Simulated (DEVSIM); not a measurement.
Structure: TiN/SiON/SiO2/n-Si capacitor, at 400 K.

Layer 1 from the left is SiON, thickness (nm) 23.0. Layer 2 from the left is SiO2, thickness (nm) 1.50. Layer 3 from the left is Si, thickness (nm) 630, Nd (cm⁻³) 8.4e17.

Metal gate on the left, work function 4.7 eV. Fixed charge at the semiconductor interface 3.8e10 cm⁻² (in units of +e); interface traps 3e11 cm⁻² eV⁻¹, uniform in energy, neutral level at 0.7 of the gap above the valence band.

The device is made up for the run: typed textbook-type constants, with dimensions and the other settings drawn at random. Values at 300 K; Nc and Nv go as T^1.5, mobilities as T to minus their exponent, the gap by Varshni's rule with the affinity fixed.

SiON: gap (eV) 7, affinity (eV) 1.4, permittivity 5.5. SiO2: gap (eV) 9, affinity (eV) 0.9, permittivity 3.9. Si: gap (eV) 1.124, affinity (eV) 4.05, permittivity 11.7, Nc (cm⁻³) 2.86e19, Nv (cm⁻³) 3.1e19, Varshni α (eV/K) 0.000473, Varshni β (K) 636.

DEVSIM, 1D Poisson equation in equilibrium, Boltzmann statistics, complete ionisation; no quantum confinement or tunnelling. Metal contacts follow the ideal Schottky-Mott rule: no Fermi-level pinning, no interface dipoles.

Problem. What does the simulation give for the minimum of the low-frequency capacitance, the flat-band voltage?

Solution. minimum of the low-frequency capacitance 0.129 μF/cm²; flat-band voltage 0.53 V.
